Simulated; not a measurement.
A periodic model of amorphous Hf37O74 on monolayer 1H MoS2 (0001): the first 36 atoms (Mo12S24) started as the crystal, and the film has two interfaces. The film was packed at random, melted and quenched on the CHGNet potential while the crystal's atoms were held, annealed with the faces free, and all was then relaxed with DFT. O atoms were pushed apart under 1.9 Å during the dynamics, to hinder bonds among them. The hot cell started wider than the set density and was brought back towards it in steps. It is the lowest in DFT energy of 8 quenches. It is a model cell: composition and starting density were chosen by hand. No dispersion term was used. The lateral cell is the crystal's; c was held. The relaxation (PBE, scalar-relativistic without spin-orbit coupling (plane waves to 420 eV, PAW)) ran on the zone centre alone; on a 3×2×1 Γ-centred mesh force components of up to 0.14 eV/Å and stress components of up to 2.1 GPa stay. No test for moments was completed at PBE. It is one small, fast-quenched sample.

```xyz
147
Lattice="9.5540 0.0000 0.0000 0.0000 11.0320 0.0000 0.0000 0.0000 21.5373" Properties=species:S:1:pos:R:3 pbc="T T T"
Mo     0.0641     1.6905     1.7095
Mo     1.6631     4.4407     1.6763
Mo     0.0569     7.2019     1.7132
Mo     1.6633     9.9601     1.7443
Mo     3.2602     1.6853     1.7080
Mo     4.8520     4.4533     1.7034
Mo     3.2555     7.2148     1.7224
Mo     4.8556     9.9729     1.7377
Mo     6.4389     1.6945     1.7084
Mo     8.0242     4.4497     1.6924
Mo     6.4344     7.2181     1.7444
Mo     8.0271     9.9673     1.7295
S      1.6523     0.7444     0.1691
S      0.0561     3.5306     0.1347
S      1.6608     6.3236     0.1416
S      0.0785     9.0541     0.1688
S      4.8549     0.7688     0.1538
S      3.2771     3.5208     0.1389
S      4.8502     6.3134     0.1697
S      3.2637     9.0708     0.1891
S      8.0273     0.7700     0.1531
S      6.4330     3.5339     0.1345
S      7.9943     6.3100     0.1647
S      6.4376     9.0545     0.1783
S      1.6609     0.7884     3.2808
S      0.0703     3.5432     3.2517
S      1.6548     6.2708     3.2479
S      0.0617     9.0411     3.2885
S      4.8530     0.7936     3.2788
S      3.2580     3.5403     3.2473
S      4.8414     6.2881     3.2929
S      3.2563     9.0481     3.3049
S      8.0288     0.7893     3.2813
S      6.4403     3.5391     3.2682
S      8.0362     6.2720     3.2718
S      6.4443     9.0634     3.3071
Hf     7.5258     6.3059    17.9601
Hf     4.9933     1.1711    14.9662
Hf     6.3657     4.3735    13.0648
Hf     8.9773     6.5153     7.0720
Hf     3.8198     6.1648    17.8119
Hf     1.3090     6.7402    10.3664
Hf     8.6521    10.3531     7.3823
Hf     6.4521     1.6964    10.1166
Hf     3.4396     3.9669    14.6124
Hf     6.8579     3.0089    16.9248
Hf     8.3378     1.9421    12.9565
Hf     2.2463     4.6475     6.9729
Hf     0.5646     9.5863    12.9441
Hf     1.0187     7.5567    18.8101
Hf     9.2736     4.5710    15.0129
Hf     8.6798     2.7826     7.4983
Hf     7.3589     9.4842    17.6774
Hf     6.2967    10.1919    12.4627
Hf     7.5728     7.8518    14.6456
Hf     4.8206    10.6458     7.3678
Hf     0.9964     0.4318    18.3977
Hf     3.5271     2.5581    18.1240
Hf     2.1955     8.4503     7.0619
Hf     5.1429     2.9612     7.4111
Hf     3.3128     1.0157    11.9478
Hf     7.3116     5.2328     9.5748
Hf     5.7036     6.5730     6.9012
Hf     0.0703     0.5691    10.1937
Hf     3.8465     9.1511    14.7154
Hf     3.7205     9.6336    17.9498
Hf     1.3005     3.5826    10.2172
Hf     1.9156     6.8258    15.0971
Hf     0.5358     3.9263    18.3468
Hf     4.3558     8.0794     9.5951
Hf     4.9132     6.9000    12.4708
Hf     2.1841     1.4943     6.9910
Hf     8.7343     0.5863    15.7736
O      5.6895     5.9414    18.4826
O      8.9829     6.6165     9.1231
O      6.7243    10.1478     7.0330
O      1.5530     9.5128    18.5059
O      8.3966     2.9057    18.1810
O      3.4462     6.8754    10.9988
O      5.4180     3.0109    18.2846
O      0.0766     4.5465     6.8407
O      2.8259     4.5295    18.4810
O      5.4568     8.5807    11.3352
O      6.9186     7.6410    16.6125
O      1.5183     2.3115    19.0503
O      1.4021     6.8624    17.0669
O      7.8327     0.3234    11.3982
O      0.1142     8.6698     6.7952
O      3.4651     7.3250    13.8040
O      6.6800     2.7417    11.9076
O      5.1620     0.5146    11.2380
O      8.4838     8.1228    18.6421
O      1.6361     6.5863     6.4286
O      9.4345     0.3870    13.8618
O      6.9764     2.7046     6.5855
O      1.8442     3.0008     5.8040
O      1.7044     8.9684    14.4953
O      4.2870     9.9581     9.1263
O      9.3626     5.7441    18.9724
O      8.3938     4.0553    13.2777
O      1.6459     4.9455    14.2404
O      0.0013     0.9964     6.6362
O      5.5709     9.5267    18.5523
O      2.9040     2.5893    10.9358
O      5.7981     6.8536     8.9010
O      3.6536     8.1060    16.5011
O      7.2356     5.2827     7.5646
O      5.3051     1.2061     8.5578
O      3.2294     0.5216    18.4845
O      8.1143     9.0824    13.0538
O      9.3358     6.7206    14.8335
O      0.9550     5.1151    11.3896
O      3.5590     2.1073    13.6363
O      4.4357     4.9282     6.6481
O      9.4096     9.9601     9.1544
O      6.6257     1.0743    16.4344
O      3.1251     3.0253     8.0200
O      2.6331    10.4370     6.8358
O      1.0539     1.7802     8.8637
O      4.2304    10.7148    13.4647
O      8.4903     2.5287    15.1819
O      0.1408     2.2436    11.5143
O      2.3165     7.9930     8.9433
O      5.7218     3.3047    14.8976
O      0.8174     8.1032    11.7113
O      6.0214     3.5515     9.2578
O      8.0338     9.6906    15.7434
O      7.7766     4.9518    16.4818
O      4.2343     1.3652     6.3389
O      4.3125     8.1555     6.9868
O      4.2548    10.6056    16.1296
O      4.3674     4.8700    13.0881
O      6.5822     6.2885    13.8483
O      8.5919    11.0062    18.0975
O      7.3618     7.2376     6.0524
O      3.0776     7.5525    19.0784
O      1.5865    10.8853    11.6422
O      8.7595     3.7741     9.3884
O      5.7247     8.7148    13.9858
O      8.0236     1.1910     8.8784
O      3.5632     5.5406    15.8989
O      6.6578     0.6981    13.8100
O      1.0276     0.7166    16.5139
O      1.8851     5.1104     8.9292
O      6.3265     5.6011    11.3702
O      0.9254     3.9061    16.4787
O      3.6340     2.4708    16.1797
```

Bonds are counted up to Mo-Mo 3.04 Å, Mo-S 2.67 Å, Mo-Hf 3.19 Å, Mo-O 2.42 Å, S-S 2.46 Å, S-Hf 2.83 Å, S-O 2.05 Å, Hf-Hf 3.34 Å, Hf-O 2.72 Å, O-O 1.58 Å. Two cations that share two anions don't count as bonded, nor two that share one unless they lie closer than Mo-Mo 2.95 Å, Mo-S 2.60 Å, Mo-Hf 3.10 Å, S-S 2.25 Å, S-Hf 2.75 Å, Hf-Hf 3.25 Å. Bonds from atoms of the crystal to atoms of the film: none.

At PBE the highest filled and lowest empty level of the cell lie 1.51 eV apart on a 3×2×1 Γ-centred mesh and 1.51 eV at the zone centre alone. Single points at the zone centre follow on the same geometry (r2SCAN at 500 eV). Shares are charges in the atoms' smoothed Voronoi cells, summed over 1 Å slices within the crystal's planes.

Q: What gap do r2SCAN give at the zone centre, and where do the two edge levels lie?

A: 
| functional | gap at the zone centre (eV) | share of the highest filled level in the crystal's slices | share of the lowest empty level there |
|---|---|---|---|
| PBE | 1.51 | 0.86 | 1.00 |
| r2SCAN | 1.60 | 0.89 | 1.00 |
At r2SCAN the highest filled level lies in the crystal and the lowest empty one in the crystal. With both there, this is a gap of the thin crystal layer with its faces, not of the bulk crystal.
